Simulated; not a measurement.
The slab is Si(100) 2x1 dimer surface, one row of 4 dimers, 5 layers, bottom layer H-capped and fixed, every top atom capped by H; cell 7.7 x 15.3 Å; two neighbouring H replaced by OH; about 5 Å thick over the host's atoms, 24 atoms held; the lower dihydride is canted and the layers over it are shifted sideways by a few tenths of an Å, alike in all states. Level of theory: PBE-D3(BJ) (plane waves to 420 eV, PAW). Sampling: 2x1x1 k points. The slab states were run without spin polarisation. No spin-orbit coupling. No Hubbard U. Slab thickness, cell and mesh are as stated and are not converged limits. No zero-point or entropy terms are included. Each state was relaxed from one prepared geometry.

One TaF5 a cell is brought to Si(100)-2x1:H with two OH. Relaxed result near the molecule:

```
atom    x (Å)   y (Å)   z (Å)
------  -----  ------  ------
H(61)   4.621  12.163   9.018
O(62)   4.272   8.284   9.213
H(63)   3.358   8.136   9.595
O(64)   9.277   8.162   9.219
H(65)   8.455   7.808   9.627
Ta(a0)  5.772   8.950  10.639
F(a1)   4.671  10.445  10.972
F(a2)   7.089   9.500  11.837
F(a3)   6.831   7.403  10.112
F(a4)   6.463   9.774   9.056
F(a5)   4.740   7.850  11.769
```

Question: What is the adsorption energy against the free TaF5 and the slab before, and how much of it is dispersion?

Answer: -1.37 eV (negative: bound); the D3 term gives -0.46 eV of it. Bonds to the surface: O(62)-Ta(a0) 2.17 Å.

Here TaF5 is the monomer.
